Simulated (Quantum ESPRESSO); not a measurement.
A working Quantum ESPRESSO input for a sheet of Sn (4 atoms in the cell) (DFT, LDA (PZ), plane waves, GBRV 1.5 ultrasoft (LDA) pseudopotentials):

```fortran
&CONTROL
    calculation = 'scf'
    prefix = 'Sn'
    outdir = './tmp'
    pseudo_dir = './'
    tprnfor = .true.
    tstress = .true.
/
&SYSTEM
    ibrav = 0
    nat = 4
    ntyp = 1
    ecutwfc = 40
    ecutrho = 200
    occupations = 'smearing'
    smearing = 'marzari-vanderbilt'
    degauss = 0.0099958
/
&ELECTRONS
    conv_thr = 1.0e-11
    mixing_beta = 0.2
/
ATOMIC_SPECIES
Sn   118.7100  sn_lda_v1.4.uspp.F.UPF
ATOMIC_POSITIONS {crystal}
Sn    0.587802000    0.000357000    0.576092000
Sn    0.905418000    0.506809000    0.574459000
Sn    0.420019000    0.002609000    0.424232000
Sn    0.086760000    0.490225000    0.425217000
K_POINTS {automatic}
5 7 1  0 0 0
CELL_PARAMETERS {angstrom}
   5.195537000     0.000000000     0.000000000
   0.000000000     3.933901000     0.000000000
   0.000000000     0.000000000    16.529673000
```

The run converged in 20 iterations: free energy E − TS -8643.8893 eV; Fermi level (on the code's own zero) 0.23 eV; pressure averaged over the cell with its vacuum 3.74 GPa; largest force (vector length) 2.352 eV/Å. Each of these slips is then made, one at a time:

(1)
```diff
     degauss = 0.0099958
-/
 &ELECTRONS
```

(2)
```diff
+    electron_maxstep = 3
```

Problem. What happens in each case?

Solution. 
(1) A namelist without its closing slash. The program stopped before any SCF iteration.
```
Error in routine  read_namelists (1):
bad line in namelist &system: "&ELECTRONS" (error could be in the previous line)
```

(2) An iteration limit that is too low. The run ended unconverged after 3 iterations.

The starting cell was generated: these elements placed on a structure prototype, without a prior relaxation; it need not be a known phase or ordering of this composition. Its atoms were displaced at random. In the base run, forces exceed 1 eV/Å.

Left out of this page: 4 runs of the series outside the window shown, repeating another row's setting, or not comparable; 1 run of the series stopped by limits of time or memory.
